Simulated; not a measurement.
**A computed series for CsPbCl3: response to strain**

Base system: CsPbCl₃ in the cubic perovskite structure (space group Pm-3m, No. 221; a = 5.736 Å). Axes: x, y, z lie along the cube axes.

Strains are applied to the cell and any free atomic positions relax; under biaxial strain the out-of-plane vector relaxes too.

Method: Kohn–Sham DFT with the PBE functional, run with PAW and 420 eV plane waves, scalar-relativistic without spin-orbit coupling.

Notes on the quantities. in-plane stress: mean in-plane stress (compression positive).

```csv
case,electron mass,band gap,ratio −ε⊥/ε∥,in-plane stress
base,–,2.21 eV,–,–
"biaxial strain +0.50 %, plane normal [111], relaxed out of plane","0.22 mₑ out of plane, 0.34 mₑ in plane (at R)",2.19 eV,–,-0.1 GPa
"biaxial strain +1.00 %, plane normal [111], relaxed out of plane","0.23 mₑ out of plane, 0.34 mₑ in plane (at R)",2.18 eV,1.27,-0.2 GPa
"biaxial strain +1.50 %, plane normal [111], relaxed out of plane","0.23 mₑ out of plane, 0.34 mₑ in plane (at R)",2.17 eV,1.26,-0.4 GPa
"biaxial strain +2.00 %, plane normal [111], relaxed out of plane","0.24 mₑ out of plane, 0.34 mₑ in plane (at R)",2.15 eV,1.25,-0.5 GPa
"biaxial strain +2.50 %, plane normal [111], relaxed out of plane","0.24 mₑ out of plane, 0.35 mₑ in plane (at R)",2.14 eV,1.23,-0.6 GPa
```

With Pb present, leaving out spin-orbit coupling can change the band edges. Masses are band curvatures over ±0.01 Å⁻¹ around the edge. Whether these cells are dynamically stable was not tested. Many cubic perovskites are stable only at high temperature; tilts and polar distortions were not tested. This is not the structure that CsPbCl3 has at room temperature and ambient pressure.
